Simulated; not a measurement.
Take Ir in the fcc (Cu type) structure (space group Fm-3m, No. 225; a = 3.871 Å) as the base. Axes: x, y, z lie along the cube axes.

Computed with PBE, spin-orbit coupling left out.

Before the change:

```
Quantity           Result
---------------  --------
Pressure          0.0 GPa
Volume per atom  14.50 Å³
```

One thing is altered: biaxial strain +1.28 %, plane normal [001], relaxed out of plane (Cartesian); in-plane vectors clamped, the third vector and the atoms free.

Predict the new energy relative to the base.

The energy goes up by 9.1 meV/atom.

What does the calculation give for the pressure after the change?

The pressure (mean of the normal stresses, compression positive) goes from zero to -5.1 GPa.

How does this affect the volume per atom?

The volume per atom rises by 0.23 Å³, from 14.50 Å³ to 14.73 Å³.

Without a gap, meshes like the base's 21×21×21 leave anisotropic stresses uncertain by several tenths of a GPa, and small strain energies with them. No phonon test of stability was made. All final runs are without spin polarisation.
